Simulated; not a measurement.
## By hand: surface energy of the Cu(100) slab, the mean of its two faces

This concerns the surface energy of the Cu(100) slab, the mean of its two faces. Reaction: 48 Cu (fcc) → cell A.

A: a slab of Cu (fcc, Fm-3m) cut along (100), 48 atoms, rectangular cell of 7.26 × 3.63 Å (26.3 Å²), symmetry P4/nmm within 0.02 Å, 19.9 Å thick under 16 Å of vacuum, in-plane vectors held at the crystal's; planes from bottom to top: Cu4 × 12; all atoms within 0.5 Å of the crystal's sites, so no reconstruction; spin state with PBE: run without spin.

Setting: static, neutral cells (PAW) whose structures rest at the PBE level. The program runs with its PAW set soft_1. Other levels take these structures. The lattices are those relaxed with PBE, so at other levels the solids can be strained. Larger cells are relaxed from a start prepared with the learned potential CHGNet, on a coarser mesh till forces fall under 0.03 eV/Å, which some starts already meet. A dispersion term (D3(BJ), or D4 for r2SCAN) was computed beside these levels and is taken off wherever the name lacks it. Space groups of crystals are read within 0.01 Å.

Total energies of the cells in eV, at zero smearing width. They compare only within one column; the weights balance every element.

```json
[
 {"cell": "A: Cu(100) slab", "atoms": "48", "weight": "+1", "r2SCAN": "-318293.86585"},
 {"cell": "Cu (fcc)", "atoms": "4", "weight": "−12", "r2SCAN": "-26524.97317"}
]
```

r2SCAN: (-318293.86585) − 12 × (-26524.97317) = 5.8122 eV; dividing by 2 × 26.339 Å² and converting at 16.022 J/m² per eV/Å² gives 1.77 J/m².
